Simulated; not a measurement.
MnZnF6 (space group R-3, No. 148; ferromagnetic; a cell from a computed database, its experimental status unchecked)

```
MnZnF6
1.0
    2.49932     1.44298     4.41932
   -2.49932     1.44298     4.41932
    0.00000    -2.88597     4.41932
Mn Zn F
1 1 6
Direct
  0.00000   0.00000   0.00000
  0.50000   0.50000   0.50000
  0.88623   0.23406   0.64170
  0.11377   0.76594   0.35830
  0.23406   0.64170   0.88623
  0.76594   0.35830   0.11377
  0.64170   0.88623   0.23406
  0.35830   0.11377   0.76594
```

The values are results of PBEsol+U (U_eff on d states: Mn 3.90 eV), no SOC, not measurements. Γ-centred 8×8×8 mesh, Fermi–Dirac width 0.05 eV.

The volume per atom comes out as 11.95 Å³ and the density is 4.07 g/cm³. The band gap is 2.47 eV, direct at F. The magnetic state is ferromagnetic and the total energy is -1493.943 eV/atom (σ→0; compares only within this code and set-up).

The magnetic state is the one reached from the starting moments; the real material's order can differ, and small cells can't hold many antiferromagnetic ones. Stability against distortions was not tested. The U values are a database's picks, fitted on other projectors than the ortho-atomic ones used here.
